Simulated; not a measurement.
```xyz
36
Lattice="4.7518 0.0000 0.0000 0.0000 4.7518 0.0000 0.0000 0.0000 60.2897" Properties=species:S:1:pos:R:3 pbc="T T T"
Sr     0.0000     0.0000     0.0184
Te     2.3759     2.3759     0.0222
Sr     2.3759     2.3759     3.3636
Te     0.0000     0.0000     3.3636
Sr     0.0000     0.0000     6.7088
Te     2.3759     2.3759     6.7050
K      2.3759     2.3759    10.1294
Br     0.0000     0.0000    10.0286
K      0.0000     0.0000    13.4121
Br     2.3759     2.3759    13.4545
K      2.3759     2.3759    16.7870
Br     0.0000     0.0000    16.7695
K      0.0000     0.0000    20.1205
Br     2.3759     2.3759    20.1277
K      2.3759     2.3759    23.4715
Br     0.0000     0.0000    23.4686
K      0.0000     0.0000    26.8156
Br     2.3759     2.3759    26.8167
K      2.3759     2.3759    30.1625
Br     0.0000     0.0000    30.1621
K      0.0000     0.0000    33.5085
Br     2.3759     2.3759    33.5085
K      2.3759     2.3759    36.8544
Br     0.0000     0.0000    36.8548
K      0.0000     0.0000    40.2013
Br     2.3759     2.3759    40.2002
K      2.3759     2.3759    43.5454
Br     0.0000     0.0000    43.5483
K      0.0000     0.0000    46.8964
Br     2.3759     2.3759    46.8892
K      2.3759     2.3759    50.2299
Br     0.0000     0.0000    50.2474
K      0.0000     0.0000    53.6048
Br     2.3759     2.3759    53.5624
K      2.3759     2.3759    56.8875
Br     0.0000     0.0000    56.9883
```

These are PBE (plane waves to 420 eV, PAW) values and carry that method's errors. Spin–orbit coupling is left out; with elements this heavy it can move edges by tenths of an eV. Its k-point mesh 5×5×1, Fermi–Dirac width 0.01 eV.

Task: This cell holds two materials in layers. Name them, and give its gap.

Result: A (001) superlattice of 3 layers of SrTe and 15 of KBr (both in the rock salt type), in-plane lattice that of SrTe; the cell holds Sr3Te3K15Br15.
- PBE gap of the superlattice over the mesh and listed points off it = 1.95 eV
